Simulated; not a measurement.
C on the 1x1 (111) surface of fcc Ir, one in a 1x1 cell, energies for each (6.5 Å²). Energies are against an atom of graphite, without zero-point or thermal terms; each row is named by its start.

These are PBE (plane waves to 420 eV, PAW) values and carry that method's errors.

Slab: 4 Ir atoms (four layers), 6.6 Å thick at the start under the adsorbate (thin: gaps and levels are the slab's own); k 12x12x1, smearing 0.1 eV, dipole-corrected; 2 atoms held, the rest relaxed; each run with such symmetry as its start has; spin where the adsorbate may keep a moment, no spin-orbit, no U, no dispersion correction.

A negative adsorption energy means that the adsorbate is more stable on the surface than in its reference. Starts that drift may end in the same place. Heights count from the host atoms within 0.3 Å of the top one.

```tsv
starting site	E_ads (eV)	height (Å)	nearest host atom (Å)	bonded to	Δ work function (eV)	lateral drift (Å)	moment (μB)
top Ir	2.98	1.75	Ir 1.75	Ir	1.60	0.0	0.0
hollow Ir-Ir-Ir over Ir at depth 2.2 Å	2.32	1.21	Ir 1.99	3 Ir	0.54	0.0	–
hollow Ir-Ir-Ir over Ir at depth 4.4 Å	2.37	1.20	Ir 1.98	3 Ir	0.54	0.0	–
bridge Ir-Ir (span 2.7 Å)	2.32	1.21	Ir 1.99	3 Ir	0.53	0.8	–
```
